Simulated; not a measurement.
SiC (F-43m), PBEsol, rigid bands: N_v = 1.61e20 cm⁻³ at 300 K and a hole conductivity mass of 0.682 mₑ.

For 1e17 holes per cm³ at 300 K, place the Fermi level, estimate the Seebeck coefficient of a parabolic band with constant τ, and give mobility and conductivity for τ = 20 fs.

The level lies k_BT ln(N_v/p) = 0.191 eV above the valence-band maximum. S ≈ +(k_B/e)[ln(N_v/p) + 5/2] = 852 μV/K, against 838 μV/K from the full bands (mean over directions). μ = eτ/m = 51.6 cm²/(V·s) and σ = peμ = 0.826 S/cm. τ is assumed, not computed.

Band transport and this doping are assumed; polarons and phonon drag are left out. Spin-orbit coupling is left out; where it splits the top of the valence band, N_v and the p-type Seebeck coefficient come out somewhat high without it.
